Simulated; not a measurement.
## Tetragonal perovskite PbTiO3

Method: r²SCAN (plane waves, PAW).

Settings: plane-wave cutoff 600 eV, 6×6×6 k mesh, finite displacements, no spin polarisation, scalar-relativistic PAW data made under PBE.

Cell (relaxed at this level):

```
CELL_PARAMETERS angstrom
      3.84189     0.00000     0.00000
      0.00000     3.84189     0.00000
      0.00000     0.00000     4.48686
ATOMIC_POSITIONS crystal
  Ti 0.50000 0.50000 0.52093
  Pb 0.00000 0.00000 0.97230
  O  0.50000 0.50000 0.13293
  O  0.00000 0.50000 0.62392
  O  0.50000 0.00000 0.62392
```

| Quantity | Value |
|---|---|
| electronic dielectric constant ε∞ (mean over three axes) | 5.94 |
| static dielectric constant (mean over three axes) | 40.0 |

Measured, for comparison: high-frequency dielectric constant 6.25 (temperature not stated, not corrected to a static lattice, mean; as tabulated in He and Franchini (2017), arXiv:1706.08159). Computed (rounded) less measured: high-frequency dielectric constant -5 %.

Spin–orbit coupling is not included; it can shift volumes and moduli of such heavy elements.

It cost around 15 core-minutes (rough) of CPU time.
